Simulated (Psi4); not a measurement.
Psi4 1.11, PBE0/def2-svp: C=[C]C=C, charge +1, multiplicity 1, 9 atoms. The geometry is a generated start, not checked to be a minimum at this level.

| Quantity | Value |
|---|---|
| task | energy |
| method | pbe0 |
| basis | def2-svp |
| memory | 3 GB |
| maxiter | 100 |
| keys of the molecule block | symmetry c1 |
| scf_type | df (default) |
| e_convergence | 1e-06 (default) |
| d_convergence | 1e-06 (default) |
| dft_radial_points | 75 (default) |
| dft_spherical_points | 302 (default) |
| basis functions | 81 |
| grid points | 193747 |

```xyz
9

C     -1.7532     0.6448     0.0021
C     -0.5983     0.2008     0.2404
C      0.6468    -0.2880     0.5297
C      1.5621    -0.5337    -0.4426
H     -2.6384     0.0178    -0.0786
H     -1.9907     1.6954    -0.1429
H      0.8813    -0.4640     1.5757
H      1.3487    -0.3540    -1.4871
H      2.5416    -0.9189    -0.1966
```

Charge 1 and multiplicity 1 are set for this test and not shown to be the ground state.

With the defaults (diis = true, scf_initial_accelerator = adiis, damping_percentage = 0, guess = auto, which took SAD, diis_max_vecs = 10, diis_start = 1) it converges in 9 SCF iterations. One run each on 2 threads, with these changes:
- damping_percentage = 20
- guess = modhuckel
- diis_start = 4
- guess = sap
- diis_max_vecs = 20
- scf_initial_accelerator = ediis
- damping_percentage = 60
- diis = false, scf_initial_accelerator = none, damping_percentage = 60
- guess = sapgau

### Question
Which runs fail or end elsewhere than the default run?

### Answer
No convergence: diis = false, scf_initial_accelerator = none, damping_percentage = 60 (the run ends without SCF convergence in 100 iterations). The rest reach the solution of the defaults.

| setting | SCF iterations | end |
|---|---|---|
| the defaults | 9 | same solution |
| guess = sap | 9 | same solution |
| guess = sapgau | 9 | same solution |
| diis_max_vecs = 20 | 9 | same solution |
| scf_initial_accelerator = ediis | 9 | same solution |
| guess = modhuckel | 10 | same solution |
| diis_start = 4 | 12 | same solution |
| damping_percentage = 20 | 17 | same solution |
| damping_percentage = 60 | 64 | same solution |
| diis = false, scf_initial_accelerator = none, damping_percentage = 60 | 100 | no convergence |
